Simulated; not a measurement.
A structure of (Hf,Zr,Si)OO alloy cell Hf4ZrO16Si3 (polar orthorhombic (Pca2_1) start) off equilibrium:

```yaml
crystal:
  lattice:
    - [-0.17514, 4.65780, 5.00765]
    - [-0.25488, -4.79774, 5.14107]
    - [5.39284, -4.68341, -0.15392]
  atoms:
    - { symbol: Zr, position: [0.21245, 0.95761, 0.05135] }
    - { symbol: Si, position: [0.75325, 0.47879, 0.05721] }
    - { symbol: Hf, position: [0.21614, 0.51583, 0.96980] }
    - { symbol: Hf, position: [0.64994, 0.06005, 0.90665] }
    - { symbol: Hf, position: [0.74141, 0.00983, 0.44257] }
    - { symbol: Si, position: [0.16082, 0.52551, 0.39488] }
    - { symbol: Hf, position: [0.75591, 0.45891, 0.56429] }
    - { symbol: Si, position: [0.27873, 0.86247, 0.58189] }
    - { symbol: O, position: [0.37533, 0.96618, 0.39282] }
    - { symbol: O, position: [0.88293, 0.49507, 0.34965] }
    - { symbol: O, position: [0.24531, 0.61650, 0.61515] }
    - { symbol: O, position: [0.79615, 0.12297, 0.68412] }
    - { symbol: O, position: [0.57521, 0.35870, 0.14881] }
    - { symbol: O, position: [0.99767, 0.81916, 0.14928] }
    - { symbol: O, position: [0.11772, 0.28871, 0.87424] }
    - { symbol: O, position: [0.58097, 0.75563, 0.85105] }
    - { symbol: O, position: [0.86034, 0.68464, 0.65498] }
    - { symbol: O, position: [0.33495, 0.25302, 0.61160] }
    - { symbol: O, position: [0.99337, 0.04056, 0.38067] }
    - { symbol: O, position: [0.39073, 0.57741, 0.32058] }
    - { symbol: O, position: [0.21114, 0.83450, 0.82260] }
    - { symbol: O, position: [0.72065, 0.35356, 0.88432] }
    - { symbol: O, position: [0.56405, 0.94713, 0.15266] }
    - { symbol: O, position: [0.03684, 0.46928, 0.13883] }
```

Calculation: r2SCAN (plane waves to 500 eV, PAW). Spin–orbit coupling is left out. Its k-point mesh 4×4×4, Fermi–Dirac width 0.01 eV.

Q: What forces act on the atoms (eV/Å, in the order given), and what is the pressure?

A: 
```csv
atom,Fx,Fy,Fz
Zr1,0.064,-0.013,-0.042
Si2,0.141,-0.333,0.145
Hf3,-0.115,0.015,-0.075
Hf4,0.143,0.229,-0.003
Hf5,0.072,0.247,0.068
Si6,-0.186,-0.085,0.035
Hf7,0.007,0.014,0.031
Si8,-0.050,-0.083,-0.255
O9,0.010,0.002,-0.070
O10,-0.032,0.188,0.346
O11,-0.283,0.052,0.199
O12,0.018,-0.246,-0.012
O13,-0.107,0.018,-0.023
O14,-0.056,0.388,0.437
O15,0.106,0.155,-0.039
O16,0.037,0.186,-0.089
O17,0.116,0.051,-0.090
O18,-0.099,-0.156,0.067
O19,0.210,0.023,-0.084
O20,-0.043,-0.176,-0.288
O21,0.192,-0.107,0.080
O22,-0.088,-0.129,-0.091
O23,0.015,-0.304,-0.172
O24,-0.072,0.064,-0.072
```

Pressure: -5.02 GPa.
